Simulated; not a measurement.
**TiC: stress against strain**

TiC (rock salt, Fm-3m, 10.170 Å³/atom at rest) under an equal strain ε in the (001) plane with the normal axis free, as in a coherent film. PBE in a plane-wave DFT program (PAW, default set), 420 eV, 23×23×23 Γ-centred mesh, Fermi-Dirac smearing 0.10 eV; ions are relaxed within the symmetry of each cell. Stress is positive for a compressed cell.

Here s stands for strain and y for stress xx.

```
strain (%)  stress xx (GPa)
----------  ---------------
-1.50                  9.37
-1.00                  6.07
-0.50                  2.95
0.00                   0.00
0.50                  -2.78
1.00                  -5.41
1.50                  -7.88
3.00                      ?
```

**Question.** Using a straight line, estimate the missing y at s = 3.00 from the other rows, showing the fit.

**Answer.** Means: s 0, y 0.331. About the means, the sum of products is -40.220 and the sum of squares of s is 7.0000; the slope is their ratio. Least squares gives y = 0.331 - 5.7457·s. Residuals (row less fit): 0.420, -0.007, -0.254, -0.331, -0.238, 0.005, 0.408; standard error 0.339 (degrees of freedom: 5). The slope gives the biaxial elastic modulus of this plane = 575 ± 13 GPa. At the withheld row, y = 0.331 - 5.7457 × 3.0 = -16.906 GPa. The calculation gives -14.49 GPa, 2.416 GPa above the prediction (10.1 % of the range of y in the table). The row lies outside the fitted rows, so this is an extrapolation. From the scatter of the fitted rows alone, a prediction at this place has a standard error of 0.528 GPa, so the miss is 4.6 times that.

One order more, fitted to all 13 runs of the series, follows each within 0.10, so the miss is the next term of a smooth law. In a metal these values are sensitive to mesh and smearing; energies are taken to zero smearing, stresses follow the free energy. Rows are the converged runs of the series near zero and its far end; series whose fitted rows scatter by over a few per cent of the range, as at a crossing or softening among them, aren't shown in this form. Most that stay on the fit to the last digits aren't either.
